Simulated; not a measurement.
Base system: K2S in the anti-fluorite structure (space group Fm-3m, No. 225).

```xyz
3
Lattice="0.0000 3.7311 3.7311 3.7311 0.0000 3.7311 3.7311 3.7311 0.0000" Properties=species:S:1:pos:R:3 pbc="T T T"
S      0.0000     0.0000     0.0000
K      1.8655     1.8655     1.8655
K      5.5966     5.5966     5.5966
```

Cartesian axes are those of the cell as printed.

Calculations: Kohn–Sham DFT with the PBE functional, run with PAW and 420 eV plane waves, spin-orbit coupling left out.

Before the change:

| Property | Result |
|---|---|
| Smallest direct gap | 2.50 eV |
| Valley order | Γ 2.32 eV; X along ⟨100⟩ 3.50 eV |
| Shortest interatomic distance | 3.231 Å |

It is then changed as follows: uniaxial strain ε_yy = +2.91 %, all other strain components held at zero, atoms relaxed at fixed cell.

Predict the new smallest direct gap.

The smallest direct gap shrinks by 0.11 eV (2.50 eV → 2.39 eV).

How does this affect the valley order?

The valley order (the lowest conduction-band minima on the path, energy above the VBM, named in the base's zone) becomes Γ 2.23 eV; X along [010] 3.43 eV; X along [100] 3.49 eV (base: Γ 2.32 eV; X along ⟨100⟩ 3.50 eV).

Predict the new shortest interatomic distance.

The shortest interatomic distance grows by 0.032 Å to 3.263 Å.

Stability against distortions was not tested.
